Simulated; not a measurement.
The reference is AlP in the zinc blende structure (space group F-43m, No. 216; a = 5.508 Å). Axes: x, y, z lie along the cube axes.

Computed with PBE, no SOC.

Base values:

* **Smallest direct gap**: 3.09 eV
* **Valence-band top at Γ**: 0.00, 0.00, 0.00 eV

It is then changed as follows: the cell is compressed by 5.84 % along x with no lateral relaxation, atoms relaxed at fixed cell.

Estimate the effect on the smallest direct gap.

The smallest direct gap grows by 0.30 eV to 3.39 eV.

Estimate the effect on the stress.

The stress (xx, yy, zz, yz, xz, xy; compression positive) amounts to (7.57, 4.42, 4.42, 0.00, 0.00, 0.00) GPa.

Predict the new valence-band top at Γ.

The valence-band top at Γ (three highest levels, from the VBM) goes from 0.00, 0.00, 0.00 eV to 0.00, -0.26, -0.26 eV.

The cells carry an imposed strain or load. No phonon test of stability was made.
